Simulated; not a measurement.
**A computed series for Cd: response to strain**

Start from Cd in the hcp (Mg type) structure (space group P6_3/mmc, No. 194; a = 3.0294 Å, c = 5.7589 Å; relaxed with 0.1 eV smearing).

Strains are applied to the cell and any free atomic positions relax.

All numbers come from an electronic-structure code, PBE, PAW, cutoff 420 eV, no spin-orbit coupling.

Notes on the quantities. energy relative to the base: free energy F.

```tsv
change	energy relative to the base	volume per atom
base	0 meV/atom	22.89 Å³
isotropic strain −2.50 %	?	21.21 Å³
isotropic strain −1.00 %	+3.0 meV/atom	22.21 Å³
isotropic strain −0.50 %	+0.7 meV/atom	22.54 Å³
isotropic strain +0.50 %	+0.7 meV/atom	23.23 Å³
isotropic strain +1.00 %	+2.7 meV/atom	23.58 Å³
isotropic strain +1.50 %	+5.8 meV/atom	23.93 Å³
isotropic strain +2.00 %	+10 meV/atom	24.29 Å³
isotropic strain +2.50 %	?	24.65 Å³
isotropic strain +3.00 %	+21 meV/atom	25.01 Å³
```

### Question
Fill in the withheld entries from the trend.

### Answer

- isotropic strain −2.50 %, energy relative to the base: +20 meV/atom
- isotropic strain +2.50 %, energy relative to the base: +15 meV/atom

Whether these cells are dynamically stable was not tested.
